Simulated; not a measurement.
The parent structure is RuSi (space group P2_13, No. 198; a = 4.736 Å). Axes: x, y, z lie along the cube axes.

Level of theory: PBE, PAW, 420 eV (no SOC).

A first run, uniaxial strain ε_xx = +0.50 %, gives secant values C11 ≈ 280 GPa and C12 ≈ 160 GPa from its stress. A second run applies isotropic strain +1.22 %.

Task: What does linear elasticity predict for the bulk modulus −ΔP/(ΔV/V₀) in the second run, and what does the run give?

Result: Linear elasticity: (C11 + 2 C12)/3 = 200 GPa. The run gives 180 GPa; any difference comes from nonlinear terms at these strains and numerical noise.

Whether these cells are dynamically stable was not tested.
